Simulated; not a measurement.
```xyz
1
Lattice="2.7433 0.0000 0.0000 1.3716 2.3758 0.0000 1.3716 -0.7919 2.3128" Properties=species:S:1:pos:R:3 pbc="T T T"
Pd     0.0000     0.0000     0.0000
```

No spin polarisation.

Level of theory: PBE (PAW, without spin-orbit coupling). Γ-centred 29×29×29 mesh, Fermi–Dirac width 0.1 eV.

Q: What pressure (mean of the normal stresses, compression positive) does the calculation give?

A: 3.4 GPa.

Q: Estimate the space group.

A: R-3m (No. 166).

The cells carry an imposed strain or load. Stability against distortions was not tested. The final runs are not spin-polarised. The cell was made from Pd in the fcc (Cu type) structure (space group Fm-3m, No. 225) by this change: biaxial strain −1.67 %, plane normal [111], relaxed out of plane.
